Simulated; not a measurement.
## A computed series for HgSe: response to strain

Take HgSe in the zinc blende structure (space group F-43m, No. 216; a = 6.2600 Å) as the base. Axes: x, y, z lie along the cube axes.

Strains are applied to the cell and any free atomic positions relax; under biaxial strain the out-of-plane vector relaxes too.

All numbers come from PBE, no SOC.

Candidates:
(a) biaxial strain +1.67 %, plane normal [111], relaxed out of plane
(b) biaxial strain −1.25 %, plane normal [111], relaxed out of plane
(c) biaxial strain −0.42 %, plane normal [111], relaxed out of plane
(d) biaxial strain +2.08 %, plane normal [111], relaxed out of plane
(e) biaxial strain +2.50 %, plane normal [111], relaxed out of plane

Notes on the quantities. energy relative to the base: free energy F.

**Question.** Order them by energy relative to the base, lowest first.

**Answer.** (c) biaxial strain −0.42 %, plane normal [111], relaxed out of plane (+0.3 meV/atom), (b) biaxial strain −1.25 %, plane normal [111], relaxed out of plane (+2.3 meV/atom), (a) biaxial strain +1.67 %, plane normal [111], relaxed out of plane (+4.0 meV/atom), (d) biaxial strain +2.08 %, plane normal [111], relaxed out of plane (+6.2 meV/atom), (e) biaxial strain +2.50 %, plane normal [111], relaxed out of plane (+8.9 meV/atom)

Stability against distortions was not tested. The final runs are not spin-polarised.
